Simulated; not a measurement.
Output of an unnamed-code run (abridged):

```
WARN dft: RAYON_NUM_THREADS=1 ignored (pool sized by the plan → 1); use --threads N
Pseudopotentials: kind: paw
Pseudopotential: C, paw, valence charge 4
Crystal: 2 atoms, lattice volume = 11.517 Å³
Basis set: ecut = 420 eV, 229 PW (Γ), exchange–correlation on 36×36×36 points (8 copies of the dense FFT grid, shifted against one another)
Bands: 8, of which v1, the nominal top of the filled ones, is band 4 counted from 1 (3 counted from 0)
Symmetry: 12 space group operations
Space group: R-3m (ITA 166), of the structure as read, at distance tolerance 2.3e-5 Å
k-points: 189 of 1728
Initial density: superposition of atomic densities (neutral atoms: chi_scale 0, normalization atom), corrected by the library's trained network
Initial wavefunctions: pseudopotential atomic-orbital guess
Eigensolver: davidson
Functional: x = pbe(κ = 0.804, μ = 0.2195149727645171), c = pbe(β = 0.06672455060314922)
SCF iter   1: F=—  HF=-501.566056 eV  |F-HF|=—  |Δ(HF+E_count)|=         —  Δρ=1.97e-3  dr2=1.70e-4  ethr=1.77e-3  ⟨swp⟩=5.5  Hψ=10107  notcnv=0
all-band conjugate gradients solve this SCF's bands
preconditioner: auto → none
SCF iter   2: F=—  HF=-501.566114 eV  |F-HF|=—  |Δ(HF+E_count)|=   5.75e-5  Δρ=9.99e-4  dr2=4.31e-5  ethr=2.13e-6  ⟨swp⟩=2.5  Hψ=4455  notcnv=0
SCF iter   3: F=—  HF=-501.566157 eV  |F-HF|=—  |Δ(HF+E_count)|=   4.35e-5  Δρ=1.41e-4  dr2=1.49e-6  ethr=5.39e-7  ⟨swp⟩=2.0  Hψ=2995  notcnv=0
SCF iter   4: F=—  HF=-501.566156 eV  |F-HF|=—  |Δ(HF+E_count)|=   5.67e-7  Δρ=4.70e-5  dr2=1.16e-7  ethr=1.86e-8  ⟨swp⟩=2.0  Hψ=2267  notcnv=0
iter 5 did not close the SCF: its close was put off for the readings that it lacked (scf_convergence_deferred on its scf_iter line)
SCF iter   5: F=-501.566157 eV  HF=-501.566157 eV  |F-HF|=2.42e-11  |Δ(HF+E_count)|=   2.97e-8  Δρ=2.85e-6  dr2=5.96e-10  ethr=1.45e-9  ⟨swp⟩=2.4  Hψ=2330  notcnv=0
SCF iter   6: F=-501.566157 eV  HF=-501.566157 eV  |F-HF|=1.42e-12  |Δ(HF+E_count)|=  1.72e-10  Δρ=5.56e-7  dr2=2.67e-11  ethr=7.45e-12  ⟨swp⟩=1.0  Hψ=4589  notcnv=0
SCF 1 converged in 6 iterations: F = -501.566157 eV  dr2 = 2.67e-11
SCF converged after 6 iterations
Free energy (F): -501.566157 eV
Harris-Foulkes:  -501.566157 eV  (|F-HF|=1.42e-12)
Internal energy: -501.566157 eV  (E = F + TS)
E sigma→0 (E₀):  -501.566157 eV
Fermi energy:    15.304181 eV
--- Per-component energies (eV) ---
  E_band       = 33.235199
  E_kinetic    = 183.553239
  E_local      = -123.692941  (includes V_loc(G=0)·N_el)
  E_nonlocal   = 53.173653
  E_hartree    = 27.015305
  E_xc         = -97.165186
  E_vxc        = -120.606437  (∫ρ·V_xc dr)
  E_paw        = -198.360594  (= ΣΔE_a)
  E_vpaw       = -13.222988  (= ΣTr[D̂ρ^β])
  E_aug_tail   = 0.000019  (compensation charges beyond the density's cutoff)
  E_ewald      = -346.089651
  E_smearing   = -0.000000  (= −TS)
  E_closure    = -0.000000  (closes the sum)
  Σ components = -501.566157   (vs F -501.566157, Δ=0.00e0)
--- Forces (eV/Å), atoms counted from 1 ---
  atom   1  C     -1.13261008    -1.13261008    -1.13261008
  atom   2  C      1.13261008     1.13261008     1.13261008
  max |Σ_I F_I| component: 2.22e-16 eV/Å
--- Stress (GPa, compression-positive) ---
       -3.802225       1.407288       1.407288
        1.407288      -3.802225       1.407288
        1.407288       1.407288      -3.802225
  P = ⅓ Tr σ = -3.8022 GPa (-38.022 kbar)
  The stress holds the Pulay correction. Without it, at fixed plane waves, as pw.x and ABINIT print it: P = -4.8472 GPa
--- Band table (eV; the first three rows and the last of 189) ---
  k-point 0: bands = ["-8.2375", "12.1776", "13.4939", "13.4939", "18.1878", "18.1878", "19.3935", "25.9685"]
  k-point 1: bands = ["-8.0473", "11.6731", "12.4273", "13.1568", "18.5867", "18.8846", "19.8701", "26.1345"]
  k-point 2: bands = ["-7.4793", "9.4127", "11.4947", "12.4513", "19.4110", "19.9023", "20.8687", "26.6178"]
  k-point 188: bands = ["-2.3833", "-0.5411", "10.3691", "10.3691", "21.6286", "21.6286", "21.7471", "29.1055"]
```

The structure:

```
CELL_PARAMETERS angstrom
      0.00000     1.79242     1.79242
      1.79242     0.00000     1.79242
      1.79242     1.79242     0.00000
ATOMIC_POSITIONS crystal
  C  0.00805 0.00805 0.00805
  C  0.25000 0.25000 0.25000
```

Task: Write an input that gives this output.

Result: Other spellings and defaults could give the same log, and not every line can be read from it. The input that was run (DFT, PBE, plane waves, default PAW files):

Unnamed-code input:
```yaml
crystal:
  lattice:
    - [0.000000, 1.792418, 1.792418]
    - [1.792418, 0.000000, 1.792418]
    - [1.792418, 1.792418, 0.000000]
  atoms:
    - { symbol: C, position_ang: [0.028869, 0.028869, 0.028869] }
    - { symbol: C, position_ang: [0.896209, 0.896209, 0.896209] }
basis:
  ecutwfc: 420.0
kpoints:
  mp_grid: { grid: [12, 12, 12] }
hamiltonian:
  xc: pbe
  pseudopotentials: { kind: paw }
scf:
  occupations: { method: fermi_dirac, width: 0.01 }
output:
  forces: true
  eigenvalues: true
  stress: true
```

The starting cell has typed, rounded lattice constants, without a prior relaxation at this level. Its lattice was rescaled by up to half a per cent. One atom was moved a little off its site on purpose. With a pressure of about -4 GPa the cell is away from its equilibrium volume at this level. Forces in this geometry exceed 1 eV/Å. The unnamed code's pressure includes its estimate of the finite-basis (Pulay) stress. Without the estimate this run gives -4.85 GPa.

The unnamed code is an electronic-structure program.
